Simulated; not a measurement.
Starting geometry of a relaxation of a model of amorphous W24C12N12, as a machine-learned potential (CHGNet) left it. It is a model cell: composition and starting density were chosen by hand, and all elements were melted together.

```xyz
48
Lattice="8.1679 0.0000 0.0000 0.0000 8.1679 0.0000 0.0000 0.0000 8.1679" Properties=species:S:1:pos:R:3 pbc="T T T"
W      1.5057     4.9971     7.3036
W      6.5588     5.6111     1.1559
W      3.6137     7.7095     3.4624
W      6.8654     0.8284     5.5751
W      1.3068     1.3543     3.8075
W      1.0691     4.3621     4.3723
W      1.9281     2.1187     1.1494
W      2.0215     2.1169     6.3882
W      1.5973     7.6989     0.1241
W      3.7162     5.8449     5.4994
W      7.5617     1.5057     0.1923
W      4.7425     2.8785     5.4128
W      6.4685     6.4843     6.6407
W      0.5969     6.7007     2.6377
W      6.4049     0.2712     2.5564
W      5.8910     5.7192     3.8662
W      4.0801     2.1784     2.8492
W      1.0654     7.1666     5.4021
W      3.4537     5.0641     2.4154
W      6.6534     3.1700     2.5133
W      7.2618     3.6296     6.5807
W      4.3586     7.2962     0.2000
W      4.9626     1.9075     8.1180
W      4.4515     4.5563     7.7805
C      5.5612     4.7613     5.9220
C      7.7159     4.8943     2.8660
C      7.8953     7.9966     4.0012
C      2.2700     6.0765     3.8568
C      5.0468     6.7901     2.1683
C      2.9272     3.9674     6.0868
C      0.7913     3.1451     7.9345
C      4.8796     3.9635     3.4382
C      0.0855     6.3652     0.4214
C      3.2136     1.3595     4.7116
C      0.0375     5.4304     5.9067
C      6.3182     3.5556     0.4374
N      5.2922     7.3928     5.0158
N      0.2308     2.5244     5.1914
N      2.9193     5.7870     0.5784
N      3.1321     0.9969     7.9543
N      5.9500     1.7730     3.9595
N      3.6461     3.2665     1.0479
N      8.0943     1.7900     2.1438
N      0.4858     0.5268     6.8339
N      2.0133     0.1043     2.1146
N      2.1429     3.2045     2.9822
N      6.0016     0.2178     7.4431
N      2.7064     7.0513     6.7040
```

Computed with PBE, scalar-relativistic without spin-orbit coupling (plane waves to 420 eV, PAW). Sampling: one k-point at (1/4, 1/4, 1/4); Fermi-Dirac width 0.1 eV; no spin polarisation. One k-point is coarse where levels lie close to the Fermi energy, as here: forces can move by some tenths of an eV/Å on a denser mesh. The cell may change its volume and shape.

Neighbours within W-W 3.04 Å, W-C 2.35 Å, W-N 2.50 Å, C-C 1.78 Å, C-N 1.76 Å, N-N 1.70 Å count as bonded. Two cations that share two anions don't count as bonded, nor two that share one unless they lie closer than W-W 2.95 Å, W-C 2.29 Å, C-C 1.63 Å.

Q: What does the relaxation do?

A: The energy falls by 63 meV/atom in 21 steps, and the largest force component goes from 1.69 to 0.016 eV/Å. Self-consistency was reached. The volume changes by +0.3 %, to 546.5 Å³ (the energy change holds a step of up to some meV/atom where a fresh plane-wave basis is taken at the new cell). Stress components of up to 0.1 GPa stay. Mean coordination at one set of cut-offs (W counts its N neighbours alone, not its C neighbours): W 2.50 to 2.38, C 4.92 to 4.67, N 5.00 to 4.75.

Q: Which 12 atoms move most, and how (Å, apart from the cell's own change and a common shift)?

A: 
| atom | dx | dy | dz |
|---|---|---|---|
| C27 | -0.39 | -0.27 | 0.10 |
| C30 | -0.25 | -0.17 | -0.36 |
| W19 | -0.36 | -0.17 | -0.06 |
| N37 | -0.38 | -0.12 | 0.03 |
| C33 | 0.27 | -0.16 | 0.16 |
| W10 | -0.08 | -0.27 | -0.22 |
| W13 | -0.20 | 0.07 | -0.27 |
| N48 | -0.14 | -0.30 | -0.06 |
| W16 | 0.04 | 0.26 | -0.21 |
| C32 | -0.15 | 0.27 | -0.06 |
| C29 | 0.19 | 0.15 | -0.17 |
| C35 | 0.04 | 0.03 | 0.29 |
